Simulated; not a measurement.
Take SnO₂ in the rutile structure (space group P4_2/mnm, No. 136) as the base.

```
CELL_PARAMETERS angstrom
      4.82757     0.00000     0.00000
      0.00000     4.82757     0.00000
      0.00000     0.00000     3.23813
ATOMIC_POSITIONS crystal
  Sn 0.00000 0.00000 0.00000
  Sn 0.50000 0.50000 0.50000
  O  0.30658 0.30658 0.00000
  O  0.80658 0.19342 0.50000
  O  0.19342 0.80658 0.50000
  O  0.69342 0.69342 0.00000
```

Cartesian axes are those of the cell as printed.

Level of theory: DFT with PBE, PAW potentials and a 420 eV plane-wave cutoff, no spin-orbit coupling.

Strains are applied to the cell and any free atomic positions relax.

One change was made to it. Results:

| quantity | base | after |
|---|---|---|
| shortest interatomic distance | 2.089 Å | 2.086 Å |
| gap character | direct at Γ | direct at Γ |
| energy relative to the base (free energy F) | 0 meV/atom | +0.2 meV/atom |

Name the change that was made.
A) tensor shear ε_xz = +2.00 %
B) tensor shear ε_xz = +1.33 %
C) tensor shear ε_xz = +0.33 %

C, tensor shear ε_xz = +0.33 %. For comparison, the energy relative to the base in the other runs: tensor shear ε_xz = +2.00 % gives +5.3 meV/atom; tensor shear ε_xz = +1.33 % gives +2.4 meV/atom.

Stability against distortions was not tested. Labels are those of the standard path for the cell's own space group.
